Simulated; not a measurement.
Take a 16-atom supercell of AgI in the zinc blende structure (space group F-43m, No. 216; a = 6.6283 Å) at its relaxed geometry as the base.

(Cell as relaxed with PBE.)

Levels (PAW): PBE (420 eV, spin-orbit coupling left out); r2SCAN (500 eV, scalar-relativistic without spin-orbit coupling).

Each level relaxes its own structure.

Perturbation: a neutral Rh on a Ag site, atoms relaxed at fixed cell, starting from a slightly rattled geometry.

```json
[
 {"quantity": "largest displacement of a host atom from its site in the perfect cell", "PBE": "0.20 Å", "r2SCAN": "___"},
 {"quantity": "shift of the substituted atom off its lattice site", "PBE": "0.23 Å", "r2SCAN": "___"},
 {"quantity": "pressure", "PBE": "-0.6 GPa", "r2SCAN": "___"}
]
```

Problem. Predict the r2SCAN column.

Solution. 
- largest displacement of a host atom from its site in the perfect cell, r2SCAN: 0.30 Å
- shift of the substituted atom off its lattice site, r2SCAN: 0.36 Å
- pressure, r2SCAN: -0.6 GPa

PBE's largest displacement of a host atom from its site in the perfect cell lies 0.10 Å below r2SCAN's; PBE's shift of the substituted atom off its lattice site lies 0.13 Å below r2SCAN's; the two agree on the pressure. Neither level is exact; r2SCAN is the comparison here, not a measurement.

The magnetic state is the one reached from the starting moments; the real material's order can differ, and small cells can't hold many antiferromagnetic ones. The cell is small, so the values are those of an ordered compound at a high defect concentration; dilute-limit values will differ. The mesh was chosen for an insulator and is coarse for the gapless case.
